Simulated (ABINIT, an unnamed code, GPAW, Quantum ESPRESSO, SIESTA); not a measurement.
**Code comparison for Zr2Au (I4/mmm, 3 atoms in the cell)**

Self-consistent single point.

```
Zr2Au
1.0
   -1.65018     1.65018     5.82547
    1.65018    -1.65018     5.82547
    1.65018     1.65018    -5.82547
Zr Au
2 1
Direct
  0.65970   0.65970   0.00000
  0.34030   0.34030   0.00000
  0.00000   0.00000   0.00000
```

All programs got the same cell, k-point mesh and kind of occupations (in the unnamed code's words: kpoints.mp_grid.grid = 10 10 10; scf.occupations.method = fermi_dirac; scf.occupations.width = 0.05 eV); potentials, basis and cutoffs are each program's usual ones.

```csv
code,model,pressure (GPa),largest force (eV/Å),k-points,cutoff
SIESTA,"GGA PBEsol, numerical atomic orbitals TZP, PseudoDojo PBEsol standard norm-conserving potentials (rewritten from UPF to PSML)",-4.85,0.035,560,grid 350 Ry
ABINIT,"PBEsol, PAW (JTH v2.0 PBE PAW, files made for PBE)",-3.92,0.015,102,26 Ha
GPAW,"PBEsol, GPAW PAW datasets PBEsol (made by gpaw-setup)",-4.06,0.010,102,550 eV
Quantum ESPRESSO,"PBEsol, GBRV 1.5 ultrasoft (PBESOL) pseudopotentials",-4.03,0.014,102,40 Ry
unnamed code,"PBEsol, PAW files made with PBE",-3.87,0.014,102,default
```

The spread over the programs that give each value: pressure within 0.98 GPa; largest force within 0.025 eV/Å.

The starting cell comes from a database of computed structures (which also holds hypothetical and non-ambient phases and stackings), without a prior relaxation at this level. On the unnamed code's run: Spin-orbit coupling is off. In the base run, with a pressure of about -4 GPa the cell is away from its equilibrium volume at this level.

Why do the programs differ, and what cannot be compared?

Differences of this kind can come from the potentials, where these differ, and from what each basis and cutoff leave unconverged. The valence holds different numbers of electrons (SIESTA 43, ABINIT 35, GPAW 35, Quantum ESPRESSO 35, the unnamed code 43). The zero of total energies and Fermi levels follows the potentials and each program's conventions, so they are not compared here. SIESTA uses small atom-centred bases, whose incompleteness enters pressures, forces and empty levels differently from a plane-wave cutoff. The unnamed code's pressure is given at a fixed set of plane waves, as the other plane-wave codes print theirs. The programs reduce the same mesh by symmetry to different extents, which changes the work and not the result.

Left out of this page: FLEUR (unsound by tests on forces, stress, charge or solver warnings).

Keys are those of the unnamed code.
